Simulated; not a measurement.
A structure of (MgO)6/(VN)6 rock salt (001) superlattice on MgO off equilibrium:

```xyz
24
Lattice="3.0078 0.0000 0.0000 0.0000 3.0078 0.0000 0.0000 0.0000 24.9091" Properties=species:S:1:pos:R:3 pbc="T T T"
Mg     0.0000     0.0000     0.0000
O      1.5039     1.5039     0.0000
Mg     1.5039     1.5039     2.1268
O      0.0000     0.0000     2.1268
Mg     0.0000     0.0000     4.2536
O      1.5039     1.5039     4.2536
Mg     1.5039     1.5039     6.3804
O      0.0000     0.0000     6.3804
Mg     0.0000     0.0000     8.5072
O      1.5039     1.5039     8.5072
Mg     1.5039     1.5039    10.6340
O      0.0000     0.0000    10.6340
V      0.0000     0.0000    12.7098
N      1.5039     1.5039    12.7098
V      1.5039     1.5039    14.7345
N      0.0000     0.0000    14.7345
V      0.0000     0.0000    16.7592
N      1.5039     1.5039    16.7592
V      1.5039     1.5039    18.7839
N      0.0000     0.0000    18.7839
V      0.0000     0.0000    20.8087
N      1.5039     1.5039    20.8087
V      1.5039     1.5039    22.8334
N      0.0000     0.0000    22.8334
```

Calculation: PBE (plane waves to 420 eV, PAW). No spin–orbit coupling; the runs are not spin-polarised. Its k-point mesh 12×12×2, Fermi–Dirac width 0.05 eV.

### Question
What forces act on the atoms (eV/Å, in the order given), and what is the pressure?

### Answer
```csv
atom,Fx,Fy,Fz
Mg1,0.000,0.000,0.188
O2,0.000,0.000,0.968
Mg3,0.000,0.000,0.002
O4,0.000,0.000,0.018
Mg5,0.000,0.000,0.002
O6,0.000,0.000,-0.001
Mg7,0.000,0.000,-0.002
O8,0.000,0.000,0.001
Mg9,0.000,0.000,-0.002
O10,0.000,0.000,-0.018
Mg11,0.000,0.000,-0.188
O12,0.000,0.000,-0.968
V13,0.000,0.000,2.378
N14,0.000,0.000,-0.668
V15,0.000,0.000,-0.547
N16,0.000,0.000,-0.178
V17,0.000,0.000,0.185
N18,0.000,0.000,0.088
V19,0.000,0.000,-0.185
N20,0.000,0.000,-0.088
V21,0.000,0.000,0.547
N22,0.000,0.000,0.178
V23,0.000,0.000,-2.378
N24,0.000,0.000,0.668
```

Pressure: -5.76 GPa.
